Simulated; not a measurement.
# The (10-10) surface of wurtzite ZnO in its 1x1 cell (cut with top plane O + Zn, bottom plane O + Zn), outermost plane spacing 0.95 Å in the ideal cut

The numbers are results of PBE (plane waves to 420 eV, PAW), not measurements.

Slab: 20 atoms, O10Zn10, 12.3 Å thick at the start; k 8x5x1, smearing 0.025 eV, dipole-corrected; all atoms relaxed; symmetry of the start imposed; no spin, no spin-orbit, no U.

```
Item                                                                                        Result
-------------------------------------------------------------------  -----------------------------
surface energy (mean of both faces)                                                      53 meV/Å²
surface energy before relaxation                                                         1.19 J/m²
ionisation potential (bulk valence edge below the top vacuum level)                        6.02 eV
electron affinity (the ionisation potential less the bulk band gap)                        5.27 eV
energy released by relaxation                                                              0.75 eV
cost                                                                 around 7 core-minutes (rough)
```
